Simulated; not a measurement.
The starting structures come from a database of crystals and need not be the phases stable at ambient conditions.

 Where the default PAW files enter, the runs use the earlier of the program's two default sets.

**Evanescent states of SrCl₂ (Fm-3m, fluorite, not sure to be the ambient phase, 3 atoms a cell, 28.6 Å³ an atom) along the normal of (110)**

Method: r2SCAN (plane waves, PAW).

The gap is the functional's own. No spin-orbit coupling. Mid-gap values are interpolated on the energy grid.

Energies count from the valence-band top; κ is the least over a 6×6 mesh across the current.

```tsv
E (eV)	κ (1/Å)	where
0.14	0.165	off Γ
0.41	0.274	off Γ
0.68	0.334	Γ
0.94	0.359	Γ
1.22	0.378	Γ
1.49	?	Γ
1.75	?	Γ
2.02	?	Γ
2.29	?	Γ
2.56	?	Γ
2.83	?	Γ
3.10	?	Γ
3.38	?	Γ
3.65	?	Γ
3.92	?	Γ
4.18	?	Γ
4.46	0.334	Γ
4.72	0.310	Γ
5.00	0.280	Γ
5.26	0.243	Γ
5.54	0.193	Γ
5.80	0.112	Γ
```

Complete the blanks.


- 1.49, κ (1/Å): 0.392
- 1.75, κ (1/Å): 0.401
- 2.02, κ (1/Å): 0.407
- 2.29, κ (1/Å): 0.410
- 2.56, κ (1/Å): 0.410
- 2.83, κ (1/Å): 0.407
- 3.10, κ (1/Å): 0.402
- 3.38, κ (1/Å): 0.394
- 3.65, κ (1/Å): 0.384
- 3.92, κ (1/Å): 0.370
- 4.18, κ (1/Å): 0.354
